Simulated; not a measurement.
**LiCl: biaxial strain −1.00 %, plane normal [001], relaxed out of plane**

Base system: LiCl in the rock salt structure (space group Fm-3m, No. 225; a = 5.1504 Å). Axes: x, y, z lie along the cube axes.

It is then changed as follows: biaxial strain −1.00 %, plane normal [001], relaxed out of plane (Cartesian); in-plane vectors clamped, the third vector and the atoms free.

The values are results of PBE, spin-orbit coupling left out, not measurements. Γ-centred 11×11×11 mesh, Fermi–Dirac width 0.05 eV.

```csv
quantity,base,changed,shift
volume per atom,17.08 Å³,16.88 Å³,-0.194 Å³
space group,Fm-3m (No. 225),I4/mmm (No. 139),–
shortest interatomic distance,2.575 Å,2.549 Å,-0.026 Å
energy relative to the base (free energy F),0 meV/atom,+0.6 meV/atom,+0.6 meV/atom
"pressure (mean of the normal stresses, compression positive)",0.00 GPa,0.40 GPa,+0.40 GPa
band gap,6.26 eV,6.29 eV,+0.036 eV
gap character,direct at Γ,direct at Γ,–
electron mass,0.47 mₑ (at Γ),0.47 mₑ (at Γ),–
hole mass,–,"0.65 mₑ out of plane, 1.9 mₑ in plane (at Γ)",–
"valence-band top at Γ (three highest levels, from the VBM)",–,"0.00, -0.05, -0.05 eV",–
"valley order (the lowest conduction-band minima on the path, energy above the VBM, named in the base's zone)",Γ 6.26 eV; L along ⟨111⟩ 6.73 eV,Γ 6.29 eV; L along [1-1-1] 6.71 eV; X along [100] 7.78 eV,–
out-of-plane strain,–,+0.87 %,–
ratio −ε⊥/ε∥,–,0.87,–
mean in-plane stress (compression positive),–,+0.6 GPa,–
```

Final structure (turned so that z lies along the plane normal):

```
LiCl
1.0
    3.60544     0.00000     0.00000
    0.00000     3.60544     0.00000
    1.80272    -1.80272     2.59763
Li Cl
1 1
Direct
  0.00000   0.00000   0.00000
  0.50000   0.50000   0.00000
```

Masses are band curvatures over ±0.01 Å⁻¹ around the edge. No phonon test of stability was made. k-point labels follow each cell's own Brillouin zone.
